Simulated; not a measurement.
For NiS (P6_3/mmc), PBEsol, DFPT electron-phonon coupling, linearised Boltzmann equation gives a transport coupling λ_tr = 0.965 and a Drude plasma energy ħω_p = 6.03 eV along z (a = (3.41, 0.00, 0.00) Å; b = (-1.70, 2.95, 0.00) Å; c = (0.00, 0.00, 5.08) Å).

Problem. Estimate the resistivity at 300 K from the high-temperature formula ρ = 2π λ_tr k_B T / (ħ ε₀ ω_p²), and say how the full Boltzmann solution compares.

Solution. The scattering rate is 1/τ = 2π λ_tr k_B T/ħ = 2.38e14 s⁻¹ and ω_p = 9.16e15 s⁻¹, so ρ ≈ 32.0 μΩ·cm. The Boltzmann solution gives 25.8 μΩ·cm, 0.80 times the estimate; the estimate uses one scattering rate and the plasma energy at the Fermi level, while the solution lets the distribution adjust and includes states within a few k_BT of that level. This run doesn't separate these effects.

A metal at this level (no band gap). Only scattering by harmonic phonons is included (no impurities, grain boundaries, electron-electron scattering or thermal expansion). Spin-orbit coupling is left out. The self-energy correction of the phonons between q points moved λ by 2 %. Halving the electron mesh (28x28x16) moves the resistivity by up to 9 % at 300 K, the coupling by up to 5 %. Smearing 0.20 eV; phonons on a 5x5x3 q mesh, which this run doesn't test.

Formula and space group known from diffraction (Crystallography Open Database), not checked to be the room-temperature form: NiS (P6_3/mmc). Treated as nonmagnetic (a ferromagnetic start lost its moment, other orders weren't tried): NiS (P6_3/mmc).
